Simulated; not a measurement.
# How the cohesive energy of zinc-blende InN (metastable phase) moves with the method

No measured value is used here.

| level (code) | value (eV/atom) | cell (Å³/atom) |
|---|---|---|
| LDA | ___ | 15.07 |
| PBE | 3.67 | 16.09 |
| PBEsol-D3(BJ) | 4.32 | 15.21 |
| r²SCAN | 3.68 | 15.62 |
| LC-ωPBE | 3.73 | 14.95 |
| PBE0 | 3.52 | 15.46 |
| Hartree–Fock | ___ | 15.53 |

Fill in the missing entries.


- LDA, value (eV/atom): 4.60
- Hartree–Fock, value (eV/atom): 1.61

Free atoms are spin-polarised, in the lowest state found; at levels without +SOC their spin–orbit coupling is left out.  Density-functional levels without +SOC have no spin–orbit coupling, which shifts binding energies of heavy elements. Each level is taken at its own relaxed cell. Cutoffs and k meshes differ between the levels. The program's density-functional and Hartree–Fock values are scalar-relativistic unless marked +SOC, with PAW data made under PBE.
